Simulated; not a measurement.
The reference is MgO in the rock salt structure (space group Fm-3m, No. 225; a = 4.2044 Å).

Structures relaxed with the program, r2SCAN, PAW, cutoff 500 eV, no SOC.

Base:

Simulated powder pattern, Cu Kα, λ = 1.54184 Å (kinematic, ideal powder, no thermal factors, no anomalous dispersion; the 10 strongest lines at most, above 2 %, up to 2θ = 90°):

```csv
2θ (°),I/Imax (%),hkl
37.03,10,(111)
43.03,100,(200)
62.48,56,(220)
74.91,7.0,(311)
78.87,17,(222)
```

One thing is altered: S takes the place of O on all its sites; the structure is relaxed again.

Question: How do the reflections move or split?

Answer: 
Simulated powder pattern, Cu Kα, λ = 1.54184 Å (kinematic, ideal powder, no thermal factors, no anomalous dispersion; the 10 strongest lines at most, above 2 %, up to 2θ = 90°):

| 2θ (°) | I/Imax (%) | hkl |
|---|---|---|
| 29.74 | 3.7 | (111) |
| 34.48 | 100 | (200) |
| 49.55 | 66 | (220) |
| 61.76 | 22 | (222) |
| 72.69 | 9.8 | (400) |
| 83.00 | 27 | (420) |

The indices refer to each structure's own conventional cell; one index is shown for lines that coincide.

Whether these cells are dynamically stable was not tested.
